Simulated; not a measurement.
Start of a relaxation of Hf(Si,Ge)O4 alloy cell Hf2GeO8Si (zircon start), prepared with a machine-learned potential:

```
CELL_PARAMETERS angstrom
      0.00000     0.00000    -6.11253
      0.00000     6.69075     0.00000
      6.69075     0.00000     0.00000
ATOMIC_POSITIONS crystal
  Hf 0.00000 0.00000 0.00000
  Hf 0.50000 0.50000 0.50000
  Hf 0.75000 0.50000 0.00000
  Hf 0.25000 0.00000 0.50000
  Ge 0.75000 0.00000 0.50000
  Ge 0.25000 0.50000 0.00000
  Si 0.50000 0.00000 0.00000
  Si 0.00000 0.50000 0.50000
  O  0.17914 0.31670 0.50000
  O  0.67914 0.81670 0.00000
  O  0.94583 0.00000 0.68947
  O  0.44583 0.50000 0.18947
  O  0.67914 0.18330 0.00000
  O  0.17914 0.68330 0.50000
  O  0.94583 0.00000 0.31053
  O  0.44583 0.50000 0.81053
  O  0.55416 0.18947 0.50000
  O  0.05417 0.68947 0.00000
  O  0.32086 0.00000 0.18330
  O  0.82086 0.50000 0.68330
  O  0.55416 0.81053 0.50000
  O  0.05417 0.31053 0.00000
  O  0.82086 0.50000 0.31670
  O  0.32086 0.00000 0.81670
```

Computed with PBE (plane waves to 420 eV, PAW). No spin–orbit coupling. Its k-point mesh 4×4×4, Fermi–Dirac width 0.01 eV.

Held fixed: nothing of the cell; free forces relaxed under 0.03 eV/Å.

What does it relax into, and how much energy is released?

The computed energy falls by 0.037 eV, but over a third of that comes from resetting the plane-wave basis to the final cell, so the relaxation itself releases less. The end has space group I-4m2, which the start had and the run cannot lower.

```
CELL_PARAMETERS angstrom
      0.00000     0.00000    -6.15973
      0.00000     6.69746     0.00000
      6.69746     0.00000     0.00000
ATOMIC_POSITIONS crystal
  Hf 0.00000 0.00000 0.00000
  Hf 0.50000 0.50000 0.50000
  Hf 0.75000 0.50000 0.00000
  Hf 0.25000 0.00000 0.50000
  Ge 0.75000 0.00000 0.50000
  Ge 0.25000 0.50000 0.00000
  Si 0.50000 0.00000 0.00000
  Si 0.00000 0.50000 0.50000
  O  0.17874 0.31717 0.50000
  O  0.67874 0.81717 0.00000
  O  0.94728 0.00000 0.68890
  O  0.44728 0.50000 0.18890
  O  0.67874 0.18283 0.00000
  O  0.17874 0.68283 0.50000
  O  0.94728 0.00000 0.31110
  O  0.44728 0.50000 0.81110
  O  0.55272 0.18890 0.50000
  O  0.05272 0.68890 0.00000
  O  0.32126 0.00000 0.18283
  O  0.82126 0.50000 0.68283
  O  0.55272 0.81110 0.50000
  O  0.05272 0.31110 0.00000
  O  0.82126 0.50000 0.31717
  O  0.32126 0.00000 0.81717
```
